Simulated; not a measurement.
The reference is AlAs in the zinc blende structure (space group F-43m, No. 216; a = 5.728 Å). Axes: x, y, z lie along the cube axes.

Level of theory: PBE, PAW, 420 eV (no SOC), earlier PAW set.

Base values:

```
Item        Value
--------  -------
Band gap  1.50 eV
```

The change: tensor shear ε_yz = −0.72 % (engineering shear γ = -0.0144), atoms relaxed at fixed cell.

Question: How does this affect the energy relative to the base and band gap?

Answer: The energy goes up by 0.8 meV/atom; the band gap drops by 0.070 eV to 1.44 eV.

The cells carry an imposed strain or load. Gaps are read on the SCF mesh and a high-symmetry path. No phonon test of stability was made.
